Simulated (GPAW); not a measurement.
How a calculation on a (110) slab of Sr (cut from a parent of space group no. 225; 8 atoms in the cell) responds to its settings

```
CELL_PARAMETERS angstrom
      6.18309     0.00000     0.00000
      0.00000     8.74422     0.00000
      0.00000     0.00000    16.43520
ATOMIC_POSITIONS crystal
  Sr 0.00000 0.62500 0.43474
  Sr 0.50000 0.37500 0.30423
  Sr 0.50000 0.87500 0.30423
  Sr 0.00000 0.12500 0.43474
  Sr 0.00000 0.12500 0.69578
  Sr 0.50000 0.87500 0.56526
  Sr 0.50000 0.37500 0.56526
  Sr 0.00000 0.62500 0.69578
```

Base run A: PBE, GPAW PAW datasets PBE (gpaw-data 1.0.1) in GPAW, self-consistent single point.

Its settings: mode = pw; ecut = 550 eV; xc = PBE; kpts = 4 3 1; mesh shift (steps) = 0 0 0; occupations.name = fermi-dirac; occupations.width = 0.1 eV; nbands = -12; symmetry.symmorphic = false; symmetry.tolerance = 0.0005; maxiter = 120.

The starting cell comes from a database of computed structures (which also holds hypothetical and non-ambient phases and stackings), without a prior relaxation at this level. The slab is cut from that crystal, and its faces are unrelaxed. Its lattice was rescaled in the plane by a random factor within 2.5 % of one.

ΔF is the free energy per atom less that of run A. 

Runs:
- B: symmetry.symmorphic: false → default
- C: symmetry.tolerance: 0.0005 → default
- D: symmetry.symmorphic: false → default; symmetry.tolerance: 0.0005 → default; symmetry.point_group: default → false
- E: symmetry.symmorphic: false → default; symmetry.tolerance: 0.0005 → default; symmetry: default → off

| run | ΔF (meV/atom) | largest force (eV/Å) | iterations |
|---|---|---|---|
| A | 0.00 | 0.104 | 42 |
| B | 0.00 | 0.104 | 42 |
| C | 0.00 | 0.104 | 42 |
| D | 0.00 | 0.104 | 60 |
| E | 0.00 | 0.104 | 49 |

Runs B, C, D, E gave the same state as A (within 1 meV/atom). The fewest iterations to that state were 42 (A, B, C); the most were 60.
